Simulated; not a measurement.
zinc blende AlAs, (001) cell, strained to InAs -1.0% (held in plane at the lattice of InAs strained by -1 %): strain +6.99 and +6.99 % in plane, -7.16 % along the normal after relaxing.

```xyz
4
Lattice="4.3340 0.0000 0.0000 0.0000 4.3340 0.0000 0.0000 0.0000 5.3181" Properties=species:S:1:pos:R:3 pbc="T T T"
Al     0.0000     0.0000     0.0000
As     2.1670     0.0000     1.3295
Al     2.1670     2.1670     2.6591
As     0.0000     2.1670     3.9886
```

Methods: PBE (plane waves to 420 eV, PAW); PBE with spin-orbit coupling (plane waves to 420 eV, PAW); HSE06 (plane waves to 420 eV, PAW); HSE06 with spin-orbit coupling (plane waves to 420 eV, PAW). Geometries and values that name no level are of the first. Values not marked SOC have no spin–orbit coupling; PBE gaps are too small against experiment. Its k-point mesh 7×7×6, Fermi–Dirac width 0.01 eV. HSE06 ran on meshes of its own (5×5×4, 4×4×3); its edges and gaps are taken over the mesh and over extra points off it, mostly where PBE has its edges.

All levels ran on one geometry.

```json
[
 {"level": "PBE", "mesh": "7×7×6", "gap (eV)": "0.82", "valence edge over the mean potential (eV)": "1.10", "conduction edge (eV)": "1.92"},
 {"level": "HSE06", "mesh": "5×5×4", "gap (eV)": "…", "valence edge over the mean potential (eV)": "…", "conduction edge (eV)": "…"},
 {"level": "PBE+SOC", "mesh": "7×7×6", "gap (eV)": "0.79", "valence edge over the mean potential (eV)": "1.13", "conduction edge (eV)": "1.92"},
 {"level": "HSE06+SOC", "mesh": "4×4×3", "gap (eV)": "…", "valence edge over the mean potential (eV)": "…", "conduction edge (eV)": "…"}
]
```

Question: Fill in the missing entries.

Answer: 
- HSE06, gap (eV): 1.49
- HSE06, valence edge over the mean potential (eV): 0.70
- HSE06, conduction edge (eV): 2.19
- HSE06+SOC, gap (eV): 1.46
- HSE06+SOC, valence edge over the mean potential (eV): 0.73
- HSE06+SOC, conduction edge (eV): 2.19
